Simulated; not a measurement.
Rutile VO₂ (high-temperature phase) was calculated with r²SCAN (plane waves, PAW).

Numerical settings: plane-wave cutoff 500 eV, 10×10×14 k mesh (along the axes of the cell as run), Fermi–Dirac smearing 0.05 eV, magnetic order afm, spin-polarised with opposed moments, scalar-relativistic PAW data made under PBE.

Computed at the level's own relaxed cell.

What does this level give for the equilibrium volume per atom, lattice parameter a and lattice parameter c?


* **equilibrium volume per atom**: 9.76 Å³/atom
* **lattice parameter a**: 4.546 Å
* **lattice parameter c**: 2.832 Å

Note: symmetry holds this phase in the static calculation, where it need not be a minimum; the magnetic order was assumed, not searched for or taken from measurement; the relaxation could not lower the start's symmetry, so the cell can be a saddle point above a distorted one.

Static lattice: no zero-point or thermal effects.
